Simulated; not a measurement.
Data:

Host crystal: wurtzite ZnO, with a band gap (PBE, scalar-relativistic without spin-orbit coupling).

End structure of OH on the 1x1 (10-10) surface of wurtzite ZnO (cut with top plane O + Zn), one in a 2x1 cell, started at the site 'over O at depth 0.9 Å':

```
CELL_PARAMETERS angstrom
      6.55898     0.00000     0.00000
      0.00000     5.29379     0.00000
      0.00000     0.00000    28.50000
ATOMIC_POSITIONS crystal
  O  0.25000 0.37743 0.33452
  O  0.75000 0.37743 0.33452
  Zn 0.25000 0.03125 0.34633
  Zn 0.75000 0.03125 0.34633
  O  0.00000 0.87215 0.36753
  O  0.50000 0.87215 0.36753
  Zn 0.00000 0.49479 0.36289
  Zn 0.50000 0.49479 0.36289
  O  0.00000 0.37176 0.43285
  O  0.50000 0.37176 0.43285
  Zn 0.00000 0.99599 0.43628
  Zn 0.50000 0.99599 0.43628
  O  0.25000 0.87015 0.46746
  O  0.75000 0.87015 0.46746
  Zn 0.25000 0.49048 0.46515
  Zn 0.75000 0.49048 0.46515
  O  0.24115 0.37089 0.53223
  O  0.75886 0.37089 0.53223
  Zn 0.24639 0.99299 0.53459
  Zn 0.75362 0.99298 0.53459
  O  0.00000 0.87079 0.56732
  O  0.50000 0.86552 0.56325
  Zn 0.00001 0.49157 0.57045
  Zn 0.50000 0.49125 0.56142
  O  0.00002 0.37029 0.63930
  O  0.50002 0.34982 0.62426
  Zn 0.00003 0.98812 0.63698
  Zn 0.50000 0.98215 0.63224
  O  0.25255 0.85841 0.65941
  O  0.74748 0.85845 0.65941
  Zn 0.27382 0.49402 0.66508
  Zn 0.72623 0.49405 0.66507
  O  0.50006 0.45357 0.71377
  H  0.50006 0.59557 0.73541
```

Model: 34-atom slab, 9.4 Å thick at the start under the adsorbate (thin: gaps and levels are the slab's own), 3x4x1 mesh, Fermi-Dirac 0.01 eV, dipole correction, single point; on the structure that PBE left under its start's symmetry; spin-polarised, ending with about 0.9 μB a cell, a value that depends on the mesh; orders that need a larger cell were not tried, no spin-orbit, no U, no dispersion correction. The slab shows no gap over 0.04 eV on its mesh. The program's check for a lower electronic state was not made. At the end it is bonded to 2 Zn. In PBE it is, or lies within 0.03 eV of, the lowest of the starts that converged; the order may differ at this level.

A negative adsorption energy means that the adsorbate is more stable on the surface than in its reference.

What is the computed change of the step from the bottom to the top vacuum level, against the clean slab (unnamed code with r2SCAN, at the PBE geometry and the start's symmetry)?

0.17 eV

Give the adsorption energy against H2O(g) − ½ H2(g) at the same level at the level r2SCAN, at the PBE geometry and the start's symmetry.

1.35 eV

What work function of the top face does r2SCAN, at the PBE geometry and the start's symmetry give?

6.15 eV
